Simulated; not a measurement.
NiS2: pressure series

The reference is NiS2 (space group Pnnm, No. 58; a = 4.523 Å, b = 5.488 Å, c = 3.481 Å; non-magnetic; a cell from a computed database, its experimental status unchecked).

Cell and atoms are relaxed at each pressure.

Method: PBEsol, PAW, 420 eV (without spin-orbit coupling).

```json
[
 {"change": "base", "density": "4.72 g/cm³", "shortest interatomic distance": "2.099 Å"},
 {"change": "pressure −2 GPa", "density": "4.64 g/cm³", "shortest interatomic distance": "2.104 Å"},
 {"change": "pressure −1 GPa", "density": "4.68 g/cm³", "shortest interatomic distance": "2.102 Å"},
 {"change": "pressure 0.3 GPa", "density": "4.73 g/cm³", "shortest interatomic distance": "2.098 Å"},
 {"change": "pressure 0.7 GPa", "density": "4.75 g/cm³", "shortest interatomic distance": "2.097 Å"},
 {"change": "pressure 1.5 GPa", "density": "4.78 g/cm³", "shortest interatomic distance": "2.094 Å"},
 {"change": "pressure 3 GPa", "density": "4.83 g/cm³", "shortest interatomic distance": "2.090 Å"},
 {"change": "pressure 5 GPa", "density": "4.90 g/cm³", "shortest interatomic distance": "2.085 Å"},
 {"change": "pressure 7.5 GPa", "density": "4.98 g/cm³", "shortest interatomic distance": "2.078 Å"},
 {"change": "pressure 10 GPa", "density": "5.05 g/cm³", "shortest interatomic distance": "2.072 Å"}
]
```

Load acts through the strain it causes; cell and atoms are relaxed under it. Stability against distortions was not tested. Competing high-pressure phases were not computed. Seeded moments were not kept for the base. The final runs are not spin-polarised. NiS2 has a high density of states at the Fermi level and may be magnetic at this level.
